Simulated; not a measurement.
Worked example: self-consistent single point of Si (Fd-3m, 2 atoms in the cell) in the unnamed code.

Computed with PBEsol, PAW files made with PBE (plane waves; the unnamed code).

```
Si
1.0
    0.00000     2.71550     2.71550
    2.71550     0.00000     2.71550
    2.71550     2.71550     0.00000
Si
2
Direct
  0.00000   0.00000   0.00000
  0.25000   0.25000   0.25000
```

Reference input (self-consistent single point, DFT, PBE, plane waves, PAW files): kpoints.mp_grid.grid = 7 7 7; hamiltonian.xc = pbe; hamiltonian.pseudopotentials = {kind: paw} (an earlier, softer set of the program's PAW files); scf.occupations.method = fermi_dirac; scf.occupations.width = 0.01 eV. This run's input differs from it in these lines:

Unnamed-code input:
```diff
@@ -12,3 +12,3 @@
 hamiltonian:
-  xc: pbe
+  xc: pbesol
   pseudopotentials: { paw: { folder: ./paw }, kind: paw }
```

Output, abridged:

```
SCF iter   1: F=—  HF=-1243.198043 eV  |F-HF|=—  |Δ(HF+E_count)|=         —  Δρ=4.60e-2  dr2=7.55e-1  ethr=3.10e-3  ⟨swp⟩=6.6  Hψ=1537  notcnv=0
all-band conjugate gradients solve this SCF's bands
preconditioner: auto → none
SCF iter   2: F=—  HF=-1243.007372 eV  |F-HF|=—  |Δ(HF+E_count)|=   1.91e-1  Δρ=1.98e-2  dr2=1.20e-1  ethr=3.10e-3  ⟨swp⟩=2.2  Hψ=398  notcnv=0
SCF iter   3: F=—  HF=-1242.978156 eV  |F-HF|=—  |Δ(HF+E_count)|=   2.92e-2  Δρ=1.48e-3  dr2=5.65e-4  ethr=1.50e-3  ⟨swp⟩=2.2  Hψ=219  notcnv=0
SCF iter   4: F=—  HF=-1242.978362 eV  |F-HF|=—  |Δ(HF+E_count)|=   2.05e-4  Δρ=1.92e-4  dr2=7.98e-6  ethr=7.06e-6  ⟨swp⟩=2.3  Hψ=307  notcnv=0
SCF iter   5: F=—  HF=-1242.978362 eV  |F-HF|=—  |Δ(HF+E_count)|=   5.33e-7  Δρ=1.87e-5  dr2=1.49e-7  ethr=9.97e-8  ⟨swp⟩=2.3  Hψ=226  notcnv=0
SCF iter   6: F=-1242.978362 eV  HF=-1242.978362 eV  |F-HF|=4.43e-10  |Δ(HF+E_count)|=   1.21e-8  Δρ=1.99e-6  dr2=1.64e-9  ethr=1.25e-9  ⟨swp⟩=5.2  Hψ=744  notcnv=0
SCF 1 converged in 6 iterations: F = -1242.978362 eV  dr2 = 1.64e-9
Free energy (F): -1242.978362 eV
Internal energy: -1242.978362 eV  (E = F + TS)
E sigma→0 (E₀):  -1242.978362 eV
Fermi energy:    6.401443 eV
--- Forces (eV/Å), atoms counted from 1 ---
  atom   1  Si    -0.00000000     0.00000000    -0.00000000
  atom   2  Si    -0.00000000    -0.00000000     0.00000000
--- Stress (GPa, compression-positive) ---
        0.153703       0.000000       0.000000
        0.000000       0.153703       0.000000
        0.000000       0.000000       0.153703
  P = ⅓ Tr σ = 0.1537 GPa (1.537 kbar)
  The stress holds the Pulay correction. Without it, at fixed plane waves, as pw.x and ABINIT print it: P = 0.1507 GPa
```

The run converged in 6 iterations. Against the reference run the pressure goes from 2.02 to 0.15 GPa and the gap on the mesh goes from 0.572 to 0.461 eV.

The starting cell has typed, rounded lattice constants, without a prior relaxation at this level. The unnamed code's pressure includes its estimate of the finite-basis (Pulay) stress.
